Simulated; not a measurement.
The parent structure is SnS2 in the CdI2 type structure (space group P-3m1, No. 164; a = 3.669 Å, c = 5.808 Å; layered, stacked along the Cartesian z axis).

All numbers come from PBE-D3(BJ), no spin-orbit coupling, earlier PAW set.

For the base:

The gap character comes out as indirect, K–Γ (87 % along) → k = (0, 0.400, 1/3) in the run's primitive reciprocal basis (the conduction band minimum is located only to within a step of the 10 × 10 × 6 k-mesh) and the width of the top valence band comes out as 1.57 eV. The band gap is 1.27 eV.

One thing is altered: the cell is scaled by 1.0035 in all directions; the atoms relax in the strained cell.

Q: What does the calculation give for the width of the top valence band after the change?

A: The width of the top valence band drops by 0.05 eV (1.57 eV → 1.52 eV).

Q: What does the calculation give for the band gap after the change?

A: The band gap stays 1.27 eV.

No phonon test of stability was made.
